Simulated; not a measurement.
WC: energy against strain

WC (WC type, P-6m2, 10.526 Å³/atom at rest, c along z) under a strain ε along a direction in the basal plane (axis x), the other axes held. PBE in a plane-wave DFT program (PAW, default set), 420 eV, 23×23×20 Γ-centred mesh, Fermi-Dirac smearing 0.10 eV; ions are relaxed within the symmetry of each cell.

Here s stands for strain and y for E less E0.

| strain (%) | E less E0 (meV/atom) |
|---|---|
| -3.00 | ? |
| -1.50 | 5.28 |
| -1.00 | 2.30 |
| -0.50 | 0.56 |
| 0.00 | 0.00 |
| 0.50 | 0.59 |
| 1.00 | 2.29 |
| 1.50 | 5.06 |

Fit y of the 7 rows that show it with a parabola. Least squares gives y = 0.000 - 0.0464·s + 2.2976·s². Residuals (row less fit): 0.041, -0.044, -0.038, 0.000, 0.039, 0.039, -0.040; standard error 0.049 (degrees of freedom: 4). Twice the quadratic coefficient over the volume, 2 × 2.2976 meV × 10⁴ × 0.1602 / 10.526 Å³, is the elastic constant C11 = 699 ± 7 GPa.

Question: What does the fit predict for y at s = -3.00, and how far is the calculated value from it?

Answer: y = 0.000 - 0.0464 × (-3.0) + 2.2976 × (-3.0)² = 20.818 meV/atom. The calculation gives 22.08 meV/atom, 1.262 meV/atom above the prediction (5.7 % of the range of y in the table). The row lies outside the fitted rows, so this is an extrapolation. From the scatter of the fitted rows alone, a prediction at this place has a standard error of 0.188 meV/atom, so the miss is 6.7 times that.

One order more, fitted to all 13 runs of the series, follows each within 0.01, so the miss is the next term of a smooth law. In a metal these values are sensitive to mesh and smearing; energies are taken to zero smearing, stresses follow the free energy. Rows are the converged runs of the series near zero and its far end; series whose fitted rows scatter by over a few per cent of the range, as at a crossing or softening among them, aren't shown in this form. Most that stay on the fit to the last digits aren't either.
